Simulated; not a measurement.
Start from a 16-atom supercell of Si in the diamond structure (space group Fd-3m, No. 227; a = 5.444 Å) at its relaxed geometry.

Computed with r2SCAN, PAW, 500 eV (scalar-relativistic without spin-orbit coupling), earlier PAW set.

Base values:

Pressure: 0.0 GPa

Modification: a neutral H interstitial (started 2.22 Å from the nearest host atom), atoms relaxed at fixed cell, starting from a slightly rattled geometry.

Problem. Predict the new largest displacement of a host atom from its site in the perfect cell.

Solution. The largest displacement of a host atom from its site in the perfect cell amounts to 0.03 Å.

Problem. How does this affect the final site of the added atom?

Solution. The final site of the added atom is 1 Si at 1.74 Å.

Problem. Predict the new pressure.

Solution. The pressure goes from zero to 0.4 GPa.

Other magnetic orders, which the real material may have, were not ruled out. In so small a cell the defect repeats every few ångströms: this is an ordered compound, not a dilute defect. A case with no gap was solved on a k-mesh chosen for an insulator, which is coarse for it. Starting moments died away, wholly or in part, for H interstitial (started 2.22 Å from the nearest host atom); another magnetic solution may exist. The defect cell is spin-polarised and ends with 0.0 μB.
